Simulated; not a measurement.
The reference is Cu in the fcc (Cu type) structure (space group Fm-3m, No. 225; a = 3.630 Å).

The other end (x = 1) is Ag in the fcc (Cu type) structure (space group Fm-3m, No. 225): 17.85 Å³/atom, gap zero.

Method: PBE/PAW, no SOC.

Base values:

| Property | Result |
|---|---|
| Shortest interatomic distance | 2.567 Å |
| Band gap | zero |

The change: a fraction x = 0.25 of the Cu sites is given to Ag, ordered in a cell of 4 atoms (starting symmetry C2/m) and fully relaxed.

Starting cell:

```xyz
4
Lattice="0.0000 -1.8866 -1.8866 -1.8866 -1.8866 3.7731 -3.7731 1.8866 -1.8866" Properties=species:S:1:pos:R:3 pbc="T T T"
Cu     0.0000     0.0000     0.0000
Cu    -3.7731    -1.8866     1.8866
Cu    -1.8866    -1.8866     0.0000
Ag    -3.7731     0.0000     0.0000
```

Problem. Predict the new shortest interatomic distance, mixing energy, deviation of the volume from the linear and band gap.

Solution. The shortest interatomic distance grows by 0.0076 Å, from 2.567 Å to 2.574 Å; the mixing energy is +0.09 eV/atom (to 0.01 eV only: unlike meshes or grids); the deviation of the volume from the linear (Vegard-type) interpolation is +0.7 %; the band gap is still zero.

These are small ordered cells, not random alloys; other orderings at the same x differ. Stability against distortions was not tested. The final runs are not spin-polarised.
